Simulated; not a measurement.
Consider this model of amorphous In24O36H2.

```
In12HO18
1.0
    9.51399     0.00000     0.00000
    0.00000     9.51399     0.00000
    0.00000     0.00000     9.51399
In O H
24 36 2
Direct
  0.58657   0.02709   0.90442
  0.51202   0.41615   0.80906
  0.50926   0.79729   0.66155
  0.65407   0.17262   0.39757
  0.19732   0.17557   0.96715
  0.89409   0.46171   0.40377
  0.13510   0.51965   0.93770
  0.79091   0.59742   0.10849
  0.71377   0.82065   0.32592
  0.35127   0.01364   0.24018
  0.83084   0.96583   0.63160
  0.36853   0.12200   0.61546
  0.16752   0.70281   0.56840
  0.47914   0.70836   0.07711
  0.83088   0.27373   0.04188
  0.22475   0.36792   0.35129
  0.83287   0.65507   0.72203
  0.23608   0.83520   0.84907
  0.54829   0.49284   0.47614
  0.90793   0.88584   0.01014
  0.01568   0.08857   0.30331
  0.13713   0.73622   0.23596
  0.03011   0.29972   0.67983
  0.48194   0.32789   0.11308
  0.43730   0.13133   0.40371
  0.16767   0.92793   0.33931
  0.11919   0.57231   0.38672
  0.91070   0.08446   0.11037
  0.42365   0.35029   0.61528
  0.65990   0.25055   0.88827
  0.45950   0.81979   0.27215
  0.85360   0.17263   0.69590
  0.40417   0.67025   0.49395
  0.02305   0.32735   0.91283
  0.29705   0.89060   0.63988
  0.32804   0.37512   0.95154
  0.19349   0.16316   0.73999
  0.71970   0.35228   0.49302
  0.25033   0.66878   0.06428
  0.55941   0.02857   0.67871
  0.71507   0.59431   0.33282
  0.41723   0.44109   0.29242
  0.12843   0.95464   0.98831
  0.77027   0.90958   0.84176
  0.45932   0.82915   0.88835
  0.41913   0.10128   0.04117
  0.92861   0.64600   0.93039
  0.68531   0.80857   0.10007
  0.96073   0.50324   0.61978
  0.04899   0.26926   0.44775
  0.22782   0.62656   0.76815
  0.98987   0.80940   0.65482
  0.19748   0.19906   0.19990
  0.81784   0.02007   0.40477
  0.58630   0.51804   0.02193
  0.92360   0.43034   0.17837
  0.66214   0.23519   0.18897
  0.92671   0.77233   0.20864
  0.61406   0.58480   0.70395
  0.70593   0.79706   0.55158
  0.77258   0.20861   0.75302
  0.41802   0.72885   0.40400
```

Method: PBE, scalar-relativistic without spin-orbit coupling (plane waves to 420 eV, PAW). Neutral PBE cell, which sets geometry, pressure and energy: sampling: a 2×2×2 Γ-centred mesh; Fermi-Dirac width 0.02 eV; no spin polarisation. The usual formal charges leave 2 electrons over, so the level spacing at the Fermi energy parts defect or band states and needn't be the band gap.

Preparation: random packing, a CHGNet melt and quench, and a DFT relaxation. O atoms were pushed apart under 1.9 Å during the dynamics, to hinder bonds among them. The hot cell started wider than the set density and was brought back towards it in steps. It is the lowest in DFT energy of 2 quenches. It is a model cell: composition and starting density were chosen by hand, and all elements were melted together. No dispersion term was used. Its density started from a set value of 6.43 and ended at 6.43 g/cm³. The simulated quench (nominally 460 K/ps over its main leg) is rapid and tends to freeze in more defects than a deposited or slowly cooled glass has. Values belong to this one cell and scatter from quench to quench. The volume was held where the preparation left it.

Task: Give the pressure, the energy against reference phases and the spacing of the highest filled and lowest empty levels.

Result: 
| Item | Result |
|---|---|
| Pressure on a 2×2×2 Γ-centred mesh | 1.40 GPa |
| Largest force and stress component on that mesh (the relaxation ran on the zone centre alone) | 0.11 eV/Å and 2.5 GPa |
| Energy relative to bixbyite In2O3 + H2 gas (lowest mix at this level among the phases computed, not always the ambient ones) | 160 meV/atom |
| Level spacing at the Fermi energy on a 2×2×2 Γ-centred mesh (PBE) | within the smearing (under twice its width) |

Task: At PBE and the zone centre, how localised are the states just below and above the Fermi level (participation number: the atoms over which a state spreads)?

Result: The highest filled state is spread over 56.2 atoms' worth, largest on O38, with weights by element (charge in smoothed Voronoi cells) O 0.58, In 0.41, H 0.02. The lowest empty state is spread over 39.8 atoms' worth, largest on In16, with weights by element (charge in smoothed Voronoi cells) O 0.60, In 0.40, H 0.01.

The spare electrons fill defect levels or the bottom of the conduction band, and the levels at the Fermi energy are partly filled.

Bonds are counted up to In-In 3.12 Å, In-O 2.58 Å, In-H 2.08 Å, O-O 1.58 Å, O-H 1.16 Å, H-H 0.90 Å. Two cations that share two anions don't count as bonded, nor two that share one unless they lie closer than In-In 3.04 Å.
